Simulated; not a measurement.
Base system: PbTe in the rock salt structure (space group Fm-3m, No. 225).

```xyz
2
Lattice="0.0000 3.2847 3.2847 3.2847 0.0000 3.2847 3.2847 3.2847 0.0000" Properties=species:S:1:pos:R:3 pbc="T T T"
Te     3.2847     3.2847     3.2847
Pb     0.0000     0.0000     0.0000
```

Cartesian axes are those of the cell as printed.

Calculations: unnamed code, PBE, PAW, cutoff 420 eV, no spin-orbit coupling.

The change: a pure shear with ε_xy = ε_yx = 0.0200; the atoms relax in the strained cell.

Task: Predict the stress tensor and what it implies for the stiffness.

Result: Stress of the strained cell less that of the base (GPa, compression positive):
```
   0.01   -0.57    0.00
  -0.57    0.01    0.00
   0.00    0.00   -0.01
```

Then −Δσ/γ with γ = 2ε = 0.0400 gives secant stiffness values (nonlinear terms included at this strain): C66 ≈ 14 GPa.

Whether these cells are dynamically stable was not tested.
